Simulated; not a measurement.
Consider NaF in the rock salt structure (space group Fm-3m, No. 225; a = 4.702 Å). Axes: x, y, z lie along the cube axes.

Calculations: plane-wave PAW DFT at the PBE level (unnamed code 420 eV), spin-orbit coupling left out.

A first run, uniaxial strain ε_zz = +2.15 %, gives secant values C11 ≈ 78 GPa and C12 ≈ 21 GPa from its stress. A second run applies biaxial strain +0.94 %, plane normal [001], relaxed out of plane.

What does linear elasticity predict for −ε⊥/ε∥ in the second run, and what does the run give?

Linear elasticity: 2 C12/C11 = 0.54. The run gives 0.50; any difference comes from nonlinear terms at these strains and numerical noise.

No phonon test of stability was made.
